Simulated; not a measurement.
Take GaN in the wurtzite structure (space group P6_3mc, No. 186) as the base.

```xyz
4
Lattice="3.1826 0.0000 0.0000 -1.5913 2.7562 0.0000 0.0000 0.0000 5.1854" Properties=species:S:1:pos:R:3 pbc="T T T"
Ga     0.0000     1.8375     0.0010
Ga     1.5913     0.9187     2.5937
N      0.0000     1.8375     1.9539
N      1.5913     0.9187     4.5466
```

Cartesian axes are those of the cell as printed.

The values are results of plane-wave PAW DFT at the PBEsol level (unnamed code 420 eV), scalar-relativistic without spin-orbit coupling, not measurements.

Before the change:

The band gap comes out as 1.88 eV.

Now apply this change: uniaxial strain ε_xx = +0.60 %, all other strain components held at zero, atoms relaxed at fixed cell.

Task: How does this affect the band gap and energy relative to the base?

Result: The band gap falls by 0.05 eV, from 1.88 eV to 1.83 eV; the energy goes up by 0.4 meV/atom.

No phonon test of stability was made.
